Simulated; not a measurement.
Starting geometry of a relaxation of a model of amorphous Ga12Sb12Se36, as a machine-learned potential (CHGNet) left it. It is a model cell: composition and starting density were chosen by hand, and all elements were melted together.

```xyz
60
Lattice="12.1086 0.0000 0.0000 0.0000 12.1086 0.0000 0.0000 0.0000 12.1086" Properties=species:S:1:pos:R:3 pbc="T T T"
Ga     8.7264     8.2770     4.1090
Ga     2.6035     3.1072     7.4441
Ga     2.2561     9.2365     6.6616
Ga     9.2555     2.7356     0.5249
Ga     3.4334     2.9913    11.2620
Ga     6.5523     3.8651     1.4160
Ga     6.2093     6.4574     3.9182
Ga     1.0027     9.6088     0.7855
Ga     9.8499    11.1381    11.4060
Ga     3.0823     0.3852     8.8970
Ga     0.1353     2.5616    10.5506
Ga     2.9283     8.1883     2.9502
Sb     7.1421    10.6928     1.2430
Sb     8.0183     1.3405     5.2509
Sb    10.5000     7.9692     6.9056
Sb    10.1635     7.2831    11.7019
Sb     3.0177     6.8660    11.5012
Sb     6.5030     1.8653     8.9310
Sb     6.3764    10.1278     5.6358
Sb     9.4526     4.7400     9.1662
Sb    10.0553     4.3920     4.4924
Sb     5.2624     9.0195     8.8446
Sb     1.0068     0.2351     4.9402
Sb     1.8058     3.7567     3.0170
Se     0.9833     7.2959     1.6151
Se     9.9743     1.4387    10.6299
Se     7.5690    11.9376     7.6176
Se     7.7109     3.4032     7.1876
Se     4.3316     4.6087     0.8084
Se     4.3416     1.4075     7.0469
Se     7.3016     7.3070     5.9487
Se     5.4898     7.1588    10.6845
Se     8.9423    10.5818     4.9245
Se    11.6525     9.4931    10.8810
Se     1.4901     2.2016     0.3916
Se    10.9421     3.2846     2.2294
Se     3.5079     9.2758     0.7404
Se     0.8790     1.5105     8.4493
Se     8.9475     7.4178     9.3767
Se     2.7302    10.1046     9.0719
Se     7.0777     4.1513     3.7903
Se     2.9627    10.0893     4.4977
Se     8.3128     4.9767     0.0603
Se     6.0233    11.8572     3.7396
Se    12.0903    10.1315     6.6799
Se     0.3320    11.3794     2.2418
Se     7.6085    10.4084    10.7571
Se     9.7202    11.0859     1.7187
Se     2.9623     1.5248     3.7136
Se    10.9210     7.2533     4.3440
Se     4.4986     0.8365    10.8319
Se     1.4141     4.2464     5.6065
Se    11.7219     4.9808    10.6525
Se     3.1864     4.4978     9.3572
Se    11.0933     5.2471     7.1546
Se     7.2834     7.8501     2.1897
Se     3.7549     7.4752     7.3878
Se     7.1941     1.5557     1.0531
Se     3.8137     6.1860     3.9256
Se    10.6504     1.8462     5.3292
```

Computed with PBE-D3(BJ), scalar-relativistic without spin-orbit coupling, PAW (unnamed code default set, large-core Se) (plane waves to 420 eV). Sampling: one k-point at (1/4, 1/4, 1/4); Fermi-Dirac width 0.05 eV; no spin polarisation. The cell may change its volume and shape.

Cut-offs for bonds: Ga-Ga 2.93 Å, Ga-Sb 3.13 Å, Ga-Se 2.80 Å, Sb-Sb 3.34 Å, Sb-Se 3.18 Å, Se-Se 2.76 Å.

Task: What does the relaxation do?

Result: The energy falls by 106 meV/atom in 48 steps, and the largest force component goes from 1.07 to 0.029 eV/Å. Self-consistency was reached. The volume changes by -6.1 %, to 1667.8 Å³ (the energy change holds a step of up to some meV/atom where a fresh plane-wave basis is taken at the new cell). Stress components of up to 0.0 GPa stay. Mean coordination at one set of cut-offs (metal atoms count anions alone where O, N, F or Cl are present): Ga 4.00 to 4.00, Sb 4.25 to 4.08, Se 2.75 to 2.64.

Task: How do the atoms move (Å, apart from the cell's own change and a common shift)?

Result: 
```tsv
atom	dx	dy	dz
Se57	-1.59	-0.84	0.29
Sb20	1.09	-0.20	-0.91
Sb22	-0.86	-0.80	-0.82
Se50	-0.49	0.56	-1.21
Se55	0.70	0.47	-1.13
Se47	0.99	-0.91	0.12
Ga1	0.06	0.99	-0.87
Se52	-0.16	-1.15	-0.09
Sb23	1.09	-0.04	-0.14
Se49	0.94	0.18	-0.33
Se39	0.74	-0.36	-0.52
Sb15	-0.24	0.04	-0.84
Se28	-0.57	0.64	0.08
Se48	-0.55	0.58	0.32
Ga3	-0.70	-0.38	0.28
Sb14	-0.44	0.38	0.59
Se43	-0.20	0.15	-0.77
Se27	-0.01	0.41	0.68
Se60	-0.69	0.36	0.13
Se42	0.24	-0.37	0.62
Sb24	0.73	0.15	0.08
Se53	0.56	-0.04	-0.49
Se58	-0.07	0.26	-0.66
Sb18	-0.49	0.41	0.22
Se38	0.23	-0.53	0.29
Ga8	0.15	-0.09	0.63
Se34	0.33	0.34	0.45
Se31	-0.47	0.09	0.41
Se59	0.20	-0.14	0.56
Se36	-0.10	0.52	-0.30
Se54	0.51	-0.31	-0.06
Se25	0.13	-0.30	0.48
Se46	0.07	0.04	0.57
Sb21	-0.38	0.29	-0.31
Se51	-0.09	-0.21	0.52
Ga10	0.07	-0.37	0.42
Se33	-0.12	0.03	0.53
Ga6	0.07	0.37	-0.39
Se40	-0.11	-0.47	0.24
Sb13	-0.40	0.31	-0.02
Se44	-0.28	-0.39	-0.08
Ga9	0.27	0.06	0.39
Sb19	0.09	0.05	0.44
Se30	-0.04	-0.40	0.17
Ga2	-0.01	-0.43	0.11
Ga4	-0.04	0.34	-0.27
Se56	-0.33	0.21	-0.18
Se32	-0.03	0.29	-0.30
Ga12	0.09	-0.26	0.29
Se37	0.10	0.08	0.34
Se45	-0.26	-0.07	0.15
Se41	-0.17	0.08	-0.23
Sb17	0.22	0.18	-0.06
Ga5	-0.05	-0.16	0.21
Sb16	-0.11	0.23	-0.08
Se35	0.01	-0.17	0.19
Se26	0.21	0.01	-0.04
Se29	0.02	0.19	0.05
Ga11	0.12	-0.06	0.12
Ga7	0.03	0.14	0.09
```
